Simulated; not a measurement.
Worked example: dielectric-response calculation of Cd2SeS (P3m1, 4 atoms in the cell).

Computed with LDA (PW92), default PAW files made with PBE (plane waves).

```xyz
4
Lattice="4.3105 0.0000 0.0000 -2.1553 3.7330 0.0000 0.0000 0.0000 7.0289" Properties=species:S:1:pos:R:3 pbc="T T T"
Cd     0.0000     0.0000     3.4458
Cd     0.0000     2.4887     0.0678
Se     0.0000     2.4887     4.3983
S      0.0000     0.0000     0.8602
```

Reference input (self-consistent single point, DFT, LDA (PW92), plane waves, default PAW files made with PBE): basis.ecutwfc = 420 eV; kpoints.mp_grid.grid = 7 7 4; hamiltonian.xc = lda; hamiltonian.pseudopotentials = {kind: paw} (the program's default PAW files); scf.occupations.method = fermi_dirac; scf.occupations.width = 0.05 eV. This run's input differs from it in these lines:

Input:
```diff
@@ -12,3 +12,3 @@
 basis:
-  ecutwfc: 420.0
+  ecutwfc: 545.0
 kpoints:
@@ -19,7 +19,4 @@
 scf:
-  occupations: { method: fermi_dirac, width: 0.05 }
-output:
-  forces: true
-  eigenvalues: true
-  stress: true
+  occupations: { method: fixed }
+dielectric: {}
```

Log, with long lists cut:

```
SCF iter   1: F=—  HF=-22490.671853 eV  |F-HF|=—  |Δ(HF+E_count)|=         —  Δρ=7.78e-3  dr2=6.68e-2  ethr=1.77e-3  ⟨swp⟩=5.0  Hψ=7289  notcnv=0  defer=299
all-band conjugate gradients solve this SCF's bands
preconditioner: auto → Resta (q_TF=auto, 2.468 Å⁻¹)
SCF iter   2: F=—  HF=-22490.653611 eV  |F-HF|=—  |Δ(HF+E_count)|=   1.82e-2  Δρ=3.09e-3  dr2=1.10e-2  ethr=1.08e-4  ⟨swp⟩=2.9  Hψ=4506  notcnv=0  defer=300
   [... lines left out ...]
SCF iter   8: F=—  HF=-22490.650684 eV  |F-HF|=—  |Δ(HF+E_count)|=   4.71e-8  Δρ=3.21e-6  dr2=1.35e-8  ethr=2.30e-10  ⟨swp⟩=2.0  Hψ=3695  notcnv=0  defer=135
SCF iter   9: F=—  HF=-22490.650684 eV  |F-HF|=—  |Δ(HF+E_count)|=   1.20e-8  Δρ=7.61e-7  dr2=9.46e-10  ethr=2.18e-11  ⟨swp⟩=2.0  Hψ=3500  notcnv=0  defer=135
SCF iter  10: F=—  HF=-22490.650684 eV  |F-HF|=—  |Δ(HF+E_count)|=  5.42e-10  Δρ=4.18e-7  dr2=1.74e-10  ethr=1.00e-12  ⟨swp⟩=8.5  Hψ=9031  notcnv=0
SCF iter  11: F=-22490.650684 eV  HF=-22490.650684 eV  |F-HF|=0.00e0  |Δ(HF+E_count)|=  3.27e-11  Δρ=1.21e-7  dr2=1.59e-11  ethr=1.00e-12  ⟨swp⟩=3.0  Hψ=5135  notcnv=0
SCF 1 converged in 11 iterations: F = -22490.650684 eV  dr2 = 1.59e-11
DFPT response loops at Γ: preconditioner auto → none (the input reference at scf.mixing.eps_inf says where Resta's filter doesn't serve); β = 0.50 …
── the response to a field inside a basis, on 14×14×8 k-points: an SCF that follows is theirs, and a resumed run solves both again ──
── the response to a field inside a basis, on 10×10×6 k-points: an SCF that follows is theirs, and a resumed run solves both again ──
Crystal: 4 atoms, lattice volume = 113.105 Å³
Bands: 32, of which v1, the nominal top of the filled ones, is band 31 counted from 1 (30 counted from 0)
k-points: 165
Initial density: handed on by an earlier stage of this run
Initial wavefunctions: pseudopotential atomic-orbital guess (no wavefunctions were taken with the density)
   [... lines left out ...]
WARN: field response: inside a basis, on 10×10×6 points, memory doesn't hold the 14×14×8 that were asked …
Free energy (F): -22490.650684 eV
Fermi energy:    6.088506 eV
   [... lines left out ...]
    site 3:
        -2.32115    0.00000   -0.00000
         0.00000   -2.32115    0.00000
        -0.00000    0.00000   -2.47547
  Z* charge neutrality: 2.423e-2 e pre-enforcement
  solved inside a basis spanned on kpoints, on 10×10×6 k-points transformed towards the longest dipole, which do not settle them …
```

The first SCF converged in 11 iterations; with the second one, for the field response, the run took 15.

Summary of the result:
Free energy E − TS (on the zero of these files): -22490.6507 eV
Top of the valence band (on the code's own zero): 6.09 eV
Gap on the k-point mesh: 0.39 eV
ε∞ on the 10×10×6 response mesh, not converged (the code puts its error at about 0.4, more than the difference between xx and zz) (xx, yy, zz): 7.97, 7.97, 7.80
Born charges at this mesh, with an estimated error of about 0.16 e, so the two Cd sites aren't told apart (mean of the diagonal, e): Cd 2.26, Cd 2.29, Se -2.18, S -2.37

The starting cell comes from a database of computed structures (which also holds hypothetical and non-ambient phases and stackings), without a prior relaxation at this level. Its lattice was rescaled by up to half a per cent.

Cost on one core of a shared machine: roughly 8 min.
